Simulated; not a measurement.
Consider the energy of the reaction as written. Reaction: cell B + 6 HF (gas) → cell A + 6 H2O (gas). The sign is products less reactants.

Cell A: a periodic stack of composition Ti9Cu24C6F6, 6.96 g/cm³, strained in plane, with a, b and their angle held at those of Cu (fcc, Fm-3m); spin state with PBE: run without spin, k-point mesh 8×8×2.
```xyz
45
Lattice="5.0395 0.0000 0.0000 2.5198 4.3643 0.0000 0.0000 0.0000 23.2431" Properties=species:S:1:pos:R:3 pbc="T T T"
Cu     2.5198     1.4548     0.2773
Cu     3.7796     0.7260     2.3280
Cu     3.7799     2.1821     4.3763
Cu     2.5198     1.4548     6.4254
Cu     3.7783     0.7270     8.4748
Cu     3.7809     2.1796    10.5335
Cu     3.7814     3.6402     0.2702
Cu     5.0395     2.9096     2.3261
Cu     2.5195    -0.0002     4.3763
Cu     3.7800     3.6370     6.4269
Cu     5.0395     2.9096     8.4776
Cu     2.5169     0.0002    10.5335
Cu     5.0358     1.4547     0.2702
Cu     1.2587     0.7281     2.3280
Cu     1.2598     2.1825     4.3763
Cu     5.0393     1.4550     6.4269
Cu     1.2602     0.7288     8.4748
Cu     1.2615     2.1845    10.5335
Cu     6.3014     3.6338     0.2702
Cu     2.5210     2.9102     2.3280
Cu     0.0000     0.0000     4.3776
Cu     6.2992     3.6366     6.4269
Cu     2.5208     2.9086     8.4748
Cu     0.0000     0.0000    10.5230
F      4.1980     1.4576    13.2935
Ti     5.0395     2.9096    14.6028
C      3.3600     0.0000    15.7148
Ti     4.1995     1.4548    17.0215
C      5.0395     2.9096    18.3280
Ti     3.3597    -0.0001    19.4405
F      4.2022     1.4548    20.7494
F      1.6831     0.0000    13.2935
Ti     2.5198     1.4548    14.6027
C      3.3595     2.9099    15.7148
Ti     1.6800     0.0001    17.0215
C      2.5198     1.4548    18.3282
Ti     3.3597     2.9096    19.4405
F      1.6785    -0.0023    20.7494
F      1.6782     2.9067    13.2935
Ti     0.0000     0.0000    14.6021
C      5.8792     1.4545    15.7148
Ti     1.6798     2.9094    17.0215
C      0.0000     0.0000    18.3281
Ti     5.8793     1.4548    19.4405
F      1.6785     2.9118    20.7494
```

Cell B: a periodic stack of composition C6H6Cu24O6Ti9, 6.81 g/cm³, strained in plane, with a, b and their angle held at those of Cu (fcc, Fm-3m); spin state with PBE: run without spin, k-point mesh 8×8×2.
```
CELL_PARAMETERS angstrom
      5.03951     0.00000     0.00000
      2.51975     4.36434     0.00000
      0.00000     0.00000    23.60571
ATOMIC_POSITIONS crystal
  Cu 0.33333 0.33333 0.00112
  Cu 0.66619 0.16753 0.08984
  Cu 0.49983 0.50002 0.17670
  Cu 0.33333 0.33333 0.26386
  Cu 0.66709 0.16711 0.35058
  Cu 0.49709 0.50301 0.43808
  Cu 0.33345 0.83056 0.00235
  Cu 0.66667 0.66667 0.09011
  Cu 0.50002 0.00015 0.17670
  Cu 0.33319 0.83331 0.26372
  Cu 0.66667 0.66667 0.35032
  Cu 0.50301 0.99990 0.43808
  Cu 0.83600 0.33345 0.00235
  Cu 0.16753 0.16628 0.08984
  Cu 0.00015 0.49983 0.17670
  Cu 0.83350 0.33319 0.26372
  Cu 0.16711 0.16580 0.35058
  Cu 0.99990 0.49709 0.43808
  Cu 0.83056 0.83600 0.00235
  Cu 0.16628 0.66619 0.08984
  Cu 0.00000 0.00000 0.17656
  Cu 0.83331 0.83350 0.26372
  Cu 0.16580 0.66709 0.35058
  Cu 0.00000 0.00000 0.43927
  H  0.67774 0.32199 0.52143
  O  0.66803 0.33195 0.56411
  Ti 0.66667 0.66667 0.61622
  C  0.66632 0.99997 0.66544
  Ti 0.66672 0.33330 0.72020
  C  0.66667 0.66667 0.77494
  Ti 0.66688 0.99976 0.82403
  O  0.66534 0.33331 0.87628
  H  0.65594 0.33313 0.91896
  H  0.32199 0.00027 0.52143
  O  0.33195 0.00002 0.56411
  Ti 0.33333 0.33333 0.61622
  C  0.33371 0.66632 0.66544
  Ti 0.33330 0.99998 0.72020
  C  0.33333 0.33333 0.77495
  Ti 0.33336 0.66688 0.82403
  O  0.33331 0.00136 0.87628
  H  0.33313 0.01094 0.91896
  H  0.00027 0.67774 0.52143
  O  0.00002 0.66803 0.56411
  Ti 0.00000 0.00000 0.61664
  C  0.99997 0.33371 0.66544
  Ti 0.99998 0.66672 0.72020
  C  0.00000 0.00000 0.77495
  Ti 0.99976 0.33336 0.82403
  O  0.00136 0.66534 0.87628
  H  0.01094 0.65594 0.91896
```

Reference: an isolated H2O molecule (singlet) in a box of 11 × 13 × 13 Å.

Reference: an isolated HF molecule (singlet) in a box of 11 × 11 × 13 Å.

Plane-wave PAW calculations with the program, its default PAW set, cutoff 420 eV, 500 eV for r2SCAN. The structures are at rest with PBE+D3(BJ), within the held lattices; other levels are single points on them. Neutral cells; Fermi-Dirac smearing of at most 0.10 eV in the solids, energies taken to zero width. The lattices are those relaxed with PBE+D3(BJ) or held as stated, so at other levels the solids can be strained, which adds to the spread. Larger cells are relaxed from a start prepared with the learned potential CHGNet, on a coarser mesh till forces fall under 0.03 eV/Å, which some starts already meet. A dispersion term (D3(BJ), or D4 for r2SCAN) was computed beside these levels and is taken off wherever the name lacks it. Nuclei at rest; no vibrational terms. No structure search was made; lower ones may exist. The d electrons get no Hubbard U. Values are for these cell sizes. Cell A has symmetry P3 within 0.02 Å and got no random move, so less symmetric positions, which may lie lower, weren't tried. Cell B has symmetry P3 within 0.02 Å and got no random move, so less symmetric positions, which may lie lower, weren't tried.

Question: What value does r2SCAN+D4 give?

Answer: 0.54 eV, for cell B + 6 HF (gas) → cell A + 6 H2O (gas).

Question: How does the value move with the functional?

Answer: 
| Functional | value (eV) | less r2SCAN+D4 |
|---|---|---|
| PBE | 0.05 | -0.49 |
| PBE+D3(BJ) | 1.12 | 0.58 |
| r2SCAN | 0.14 | -0.40 |

The levels shown span 1.07 eV, from PBE (0.05) to PBE+D3(BJ) (1.12).
